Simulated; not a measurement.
```
Mg2Ge
1.0
    0.00000     3.18176     3.18176
    3.18176     0.00000     3.18176
    3.18176     3.18176     0.00000
Mg Ge
2 1
Direct
  0.75000   0.75000   0.75000
  0.25000   0.25000   0.25000
  0.00000   0.00000   0.00000
```

Levels: band masses from HSE06, rigid bands run with an electronic-structure code; dielectric response from PBE run with an electronic-structure code.

Question: Estimate the Fröhlich constant and the polar-limited mobility of electrons at 300 K.

Answer: electrons: mass 0.26 mₑ, α = 0.200, about 840 cm²/(V·s) by the iterated Boltzmann equation for weak coupling (ε∞ 16.9, static ε 25, LO 31 meV).

Model: isotropic Fröhlich coupling of one parabolic band to one effective longitudinal optical (LO) phonon, from the dielectric constants and phonon modes at the zone centre, chosen so that α equals the sum over the polar modes. Acoustic, nonpolar, intervalley and impurity scattering are left out, and they lower the mobility further; with several valleys or bands the averaged mass is a rough stand-in. Semilocal functionals tend to overestimate ε∞, which makes α low and the mobility high.
